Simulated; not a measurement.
A 48-atom cell of Au on the S site in monolayer 1H WS2, charge 0, off equilibrium (a step of a relaxation). Calculation: PBE, PAW (plane waves to 420 eV). 3×3×1 Γ-centred k-points, spin-polarised from a moment of 1 μB. The relaxation began from host sites, with small random moves.

```
48
Lattice="12.750 0.000 0.000 -6.375 11.041 0.000 0.000 0.000 20.000" Properties=species:S:1:pos:R:3 pbc="T T T"
W      0.007     1.853    10.002
Au     1.608     0.911    11.909
S      1.609     0.927     8.455
W     -1.590     4.607     9.999
S     -0.003     3.694    11.570
S     -0.011     3.667     8.418
W     -3.185     7.370     9.996
S     -1.597     6.448    11.568
S     -1.599     6.442     8.424
W     -4.797    10.088     9.965
S     -3.185     9.219    11.575
S     -3.193     9.201     8.413
W      3.197     1.882     9.979
S      4.784     0.938    11.570
S      4.779     0.933     8.414
W      1.593     4.589     9.991
S      3.177     3.704    11.578
S      3.195     3.683     8.405
W     -0.007     7.363     9.992
S      1.591     6.438    11.556
S      1.589     6.442     8.424
W     -1.616    10.138     9.996
S     -0.009     9.207    11.555
S     -0.009     9.211     8.429
W      6.375     1.841     9.996
S      7.965     0.916    11.571
S      7.970     0.924     8.421
W      4.772     4.611     9.997
S      6.375     3.685    11.562
S      6.370     3.683     8.427
W      3.188     7.364     9.991
S      4.776     6.447    11.566
S      4.780     6.445     8.421
W      1.593    10.128     9.992
S      3.188     9.207    11.558
S      3.188     9.209     8.424
W      9.560     1.833     9.999
S     11.155     0.917    11.562
S     11.166     0.934     8.421
W      7.966     4.606     9.993
S      9.558     3.682    11.562
S      9.563     3.679     8.430
W      6.365     7.366     9.994
S      7.966     6.444    11.560
S      7.969     6.449     8.425
W      4.793    10.128     9.990
S      6.375     9.205    11.576
S      6.371     9.197     8.406
```

Task: Which atoms (counted from 1) feel the largest forces, and how much energy is released by the end of this relaxation?

Result: 
```tsv
atom	Fx	Fy	Fz	size (eV/Å)
Au2	0.00	0.01	0.86	0.86
W13	0.31	0.50	-0.10	0.60
W10	-0.15	-0.49	-0.14	0.54
W1	-0.23	0.23	-0.32	0.46
S11	-0.22	0.00	-0.12	0.25
S14	-0.22	-0.03	-0.09	0.24
```
Relaxation lowers the energy by 0.063 eV.
